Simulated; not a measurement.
Input for Cd 2H with hex-I2 stacking, 14 layers:

Input:
```yaml
crystal:
  lattice:
    - [3.027668752, -0.000000029, 0.0]
    - [-1.513834353, 2.622038069, 0.0]
    - [0.0, 0.0, 40.365344188]
  atoms:
    - { symbol: Cd, position: [0.0, 0.0, 0.0] }
    - { symbol: Cd, position: [0.3333333, 0.6666667, 0.0714286] }
    - { symbol: Cd, position: [0.0, 0.0, 0.1428571] }
    - { symbol: Cd, position: [0.3333333, 0.6666667, 0.2142857] }
    - { symbol: Cd, position: [0.0, 0.0, 0.2857143] }
    - { symbol: Cd, position: [0.3333333, 0.6666667, 0.3571429] }
    - { symbol: Cd, position: [0.6666667, 1.3333333, 0.4285714] }
    - { symbol: Cd, position: [0.0, 0.0, 0.5] }
    - { symbol: Cd, position: [0.6666667, 1.3333333, 0.5714286] }
    - { symbol: Cd, position: [0.0, 0.0, 0.6428571] }
    - { symbol: Cd, position: [0.6666667, 1.3333333, 0.7142857] }
    - { symbol: Cd, position: [0.0, 0.0, 0.7857143] }
    - { symbol: Cd, position: [0.6666667, 1.3333333, 0.8571429] }
    - { symbol: Cd, position: [0.3333333, 0.6666667, 0.9285714] }
basis:
  ecutwfc: 420
  ecutrho_ratio: 4
  xc_grid: 2
kpoints:
  mp_grid: { grid: [27, 27, 3] }
hamiltonian:
  xc: pbe
  dispersion: none
  pseudopotentials: { kind: paw }
scf:
  n_extra_bands: 38
  occupations: { method: fermi_dirac, width: 0.1 }
output:
  forces: true
  stress: true
relax:
  f_tol: 0.01
  max_steps: 60
  cell: { fix: [a, b, gamma], stress_tol: 0.03 }
```

The numbers are results of PBE (plane waves to 420 eV, PAW), not measurements. Scalar-relativistic, without spin–orbit coupling. Its k-point mesh 27×27×3, Fermi–Dirac width 0.1 eV.

Task: Write the closing report of this run, without the band table and long remarks, to eight decimals at most.

Result: 
```
SCF converged after 5 iterations
Free energy (F): -115562.382465 eV
Harris-Foulkes:  -115562.382465 eV  (|F-HF|=0.00e0)
Internal energy: -115562.239093 eV  (E = F + TS)
E sigma→0 (E₀):  -115562.310779 eV
Entropy (-TS):   -0.143372 eV (-10.241 meV/atom)
Fermi energy:    13.610521 eV
--- Per-component energies (eV) ---
  E_band       = -5791.255276
  E_kinetic    = 7064.238052
  E_local      = -42528.779725  (includes V_loc(G=0)·N_el)
  E_nonlocal   = 448.887257
  E_hartree    = 19934.783961
  E_xc         = -2478.206290
  E_vxc        = -3108.198429  (∫ρ·V_xc dr)
  E_paw        = -57149.066987  (= ΣΔE_a)
  E_vpaw       = -7536.970457  (= ΣTr[D̂ρ^β])
  E_aug_tail   = 0.000186  (compensation charges beyond the density's cutoff)
  E_ewald      = -40854.095547
  E_smearing   = -0.143372  (= −TS)
  E_closure    = 0.000000  (closes the sum)
  Σ components = -115562.382465   (vs F -115562.382465, Δ=0.00e0)
--- Forces (eV/Å), atoms counted from 1 ---
  atom   1  Cd    0.00000000     0.00000000     0.00735468
  atom   2  Cd     0.00000000    0.00000000    -0.00151896
  atom   3  Cd     0.00000000     0.00000000     0.00000000
  atom   4  Cd     0.00000000    0.00000000     0.00151896
  atom   5  Cd    0.00000000     0.00000000    -0.00735468
  atom   6  Cd    0.00000000     0.00000000    -0.00640042
  atom   7  Cd     0.00000000    0.00000000     0.00640042
  atom   8  Cd     0.00000000    0.00000000     0.00735468
  atom   9  Cd    0.00000000     0.00000000    -0.00151896
  atom  10  Cd    0.00000000    0.00000000     0.00000000
  atom  11  Cd    0.00000000     0.00000000     0.00151896
  atom  12  Cd     0.00000000    0.00000000    -0.00735468
  atom  13  Cd     0.00000000    0.00000000    -0.00640042
  atom  14  Cd    0.00000000     0.00000000     0.00640042
  max |Σ_I F_I| component: 3.64e-17 eV/Å
--- Stress (GPa, compression-positive) ---
        0.260845      0.000000       0.000000
       0.000000       0.260845       0.000000
        0.000000       0.000000       0.018244
  P = ⅓ Tr σ = 0.1800 GPa (1.800 kbar)
--- Relaxed structure (1 steps of the walk, 1 accepted, 1 SCFs on fresh bases) ---
  F+E_penalty+E_count = -115562.38246501 eV   max|allowed force component| = 7.355e-3 eV/Å   (the final SCF, on the basis selected at the relaxed cell)
  cell:  # Å, volume = 320.4469 Å³
    - [3.02766875, -2.77790561e-8, 0.0]
    - [-1.51383435, 2.62203807, 0.0]
    - [0.0, 0.0, 40.36534419]
  atoms:
    - { symbol: Cd, position: [0.0, 0.0, -7.14285714e-9] }
    - { symbol: Cd, position: [0.33333333, 0.66666667, 0.07142859] }
    - { symbol: Cd, position: [0.0, 0.0, 0.14285714] }
    - { symbol: Cd, position: [0.33333333, 0.66666667, 0.21428569] }
    - { symbol: Cd, position: [0.0, 0.0, 0.28571429] }
    - { symbol: Cd, position: [0.33333333, 0.66666667, 0.35714289] }
    - { symbol: Cd, position: [0.66666667, 1.33333333, 0.42857139] }
    - { symbol: Cd, position: [0.0, 0.0, 0.49999999] }
    - { symbol: Cd, position: [0.66666667, 1.33333333, 0.57142859] }
    - { symbol: Cd, position: [0.0, 0.0, 0.64285714] }
    - { symbol: Cd, position: [0.66666667, 1.33333333, 0.71428569] }
    - { symbol: Cd, position: [0.0, 0.0, 0.78571429] }
    - { symbol: Cd, position: [0.66666667, 1.33333333, 0.85714289] }
    - { symbol: Cd, position: [0.33333333, 0.66666667, 0.92857139] }
```

Cost: very roughly 6 core-minutes.
